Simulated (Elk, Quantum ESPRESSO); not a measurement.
## One structure in several programs: EuP2Os2 (I4/mmm, 5 atoms in the cell)

Self-consistent single point.

```xyz
5
Lattice="-2.0221 2.0221 5.3994 2.0221 -2.0221 5.3994 2.0221 2.0221 -5.3994" Properties=species:S:1:pos:R:3 pbc="T T T"
Eu     0.0000     0.0000     0.0000
P      0.0000     0.0000     6.9633
P      0.0000     0.0000     3.8355
Os     2.0221     0.0000     2.6997
Os     0.0000     2.0221     2.6997
```
Moments meant for the start (each program seeds them in its own way; μB, in the order of the atoms Eu P P Os Os): 7.0 0.0 0.0 0.0 0.0.

All programs got the same cell, k-point mesh and kind of occupations, and the same starting moments (in Elk's words: spinpol = true; swidth = 0.00999582 Ha); potentials, basis and cutoffs are each program's usual ones.

```csv
code,model,size of the net moment (μB/atom),cutoff
Elk,"PBEsol, all-electron FP-LAPW, Elk's shipped species files, APW+lo basis with extra local orbitals",1.36,rgkmax 7.5
Quantum ESPRESSO,"PBEsol, SSSP 1.1.2 efficiency (PBE) pseudopotentials",1.35,50 Ry
```

The spread over the programs that give each value: size of the net moment within 0.02 μB/atom.

The starting cell comes from a database of computed structures (which also holds hypothetical and non-ambient phases and stackings), without a prior relaxation at this level. Its lattice was rescaled by a random factor within 2.5 % of one. On Elk's run: Spin-orbit coupling is off. With one magnetic atom in the cell only a parallel order is possible. With U or open f shells several self-consistent states can exist. The f electrons are in the valence without U or exact exchange, which can misplace them near the Fermi level. Spin-orbit terms, which matter for f shells, are left out. Values depend on the basis (sphere radii, cutoffs, local orbitals), which need not be converged.

Q: Why do the programs differ, and what cannot be compared?

A: Differences of this kind can come from the potentials, where these differ, and from what each basis and cutoff leave unconverged. The zero of total energies and Fermi levels follows the potentials and each program's conventions, so they are not compared here. Elk treats all electrons, but the usual bases taken here (sphere radii, linearisation, local orbitals, empty states) were not tested for convergence, so the values are no reference for the others. Site moments depend on each program's spheres or projections; the total moment of the cell does not.

Left out of this page: unnamed code (with a known weakness of the program).
